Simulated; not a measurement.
YN: pressure series

Take YN in the rock salt structure (space group Fm-3m, No. 225; a = 4.896 Å) as the base.

Cell and atoms are relaxed at each pressure.

Level of theory: r2SCAN/PAW, no SOC.

| variant | electron mass | smallest direct gap | volume per atom |
|---|---|---|---|
| base | 1.3 mₑ along k, 0.15 mₑ across (at X) | 0.98 eV | 14.67 Å³ |
| pressure −2 GPa | 1.3 mₑ along k, 0.15 mₑ across (at X) | 1.01 eV | 14.85 Å³ |
| pressure −1 GPa | 1.3 mₑ along k, 0.15 mₑ across (at X) | 1.00 eV | 14.76 Å³ |
| pressure 0.3 GPa | 1.3 mₑ along k, 0.15 mₑ across (at X) | 0.98 eV | 14.64 Å³ |
| pressure 0.7 GPa | 1.3 mₑ along k, 0.15 mₑ across (at X) | 0.97 eV | 14.61 Å³ |
| pressure 1.5 GPa | 1.3 mₑ along k, 0.14 mₑ across (at X) | 0.96 eV | 14.54 Å³ |
| pressure 3 GPa | 1.3 mₑ along k, 0.14 mₑ across (at X) | 0.94 eV | 14.42 Å³ |
| pressure 5 GPa | 1.3 mₑ along k, 0.14 mₑ across (at X) | (withheld) | (withheld) |
| pressure 7.5 GPa | 1.3 mₑ along k, 0.13 mₑ across (at X) | 0.87 eV | 14.08 Å³ |
| pressure 10 GPa | 1.2 mₑ along k, 0.13 mₑ across (at X) | 0.84 eV | 13.91 Å³ |

Question: Complete the table.

Answer: 
- pressure 5 GPa, smallest direct gap: 0.91 eV
- pressure 5 GPa, volume per atom: 14.26 Å³

Load acts through the strain it causes; cell and atoms are relaxed under it. Effective masses come from finite differences of ±0.01 Å⁻¹. Along k means along the line from Γ to the band edge. Stability against distortions was not tested. No other phases were tried under pressure.
